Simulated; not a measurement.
The density of states at the Fermi level in a series of structures.

Cell A: Li (fcc, Fm-3m), 1 atom in the cell; this is a structure built by hand that this text hasn't matched to a measured one, k-point mesh 24×24×24 on the run's own vectors.
```
CELL_PARAMETERS angstrom
      0.00000     2.09179     2.09179
      2.09179     0.00000     2.09179
      2.09179     2.09179     0.00000
ATOMIC_POSITIONS crystal
  Li 0.00000 0.00000 0.00000
```

Cell B: Li (bcc, Im-3m), 1 atom in the cell, k-point mesh 24×24×24 on the run's own vectors.
```
Li
1.0
   -1.66235     1.66235     1.66235
    1.66235    -1.66235     1.66235
    1.66235     1.66235    -1.66235
Li
1
Direct
  0.00000   0.00000   0.00000
```

Plane-wave PAW calculations with the program, its default PAW set, cutoff 500 eV. The structures are at rest with PBE+D3(BJ); other levels are single points on them. Neutral cells; Fermi-Dirac smearing of at most 0.10 eV in the solids, energies taken to zero width. The lattices are those relaxed with PBE+D3(BJ), so at other levels the solids can be strained. A dispersion term ran beside these levels; it doesn't touch the electrons. Both spins, broadened by a Gaussian of 0.2 eV on the run's mesh.

Question: What does r2SCAN give for the density of states at the Fermi level of each cell (states/eV per atom)?

Answer: 
```json
[
 {"cell": "A", "r2SCAN": "0.44"},
 {"cell": "B", "r2SCAN": "0.42"}
]
```

With r2SCAN the value differs by no more than 0.02 states/eV per atom between the cells.
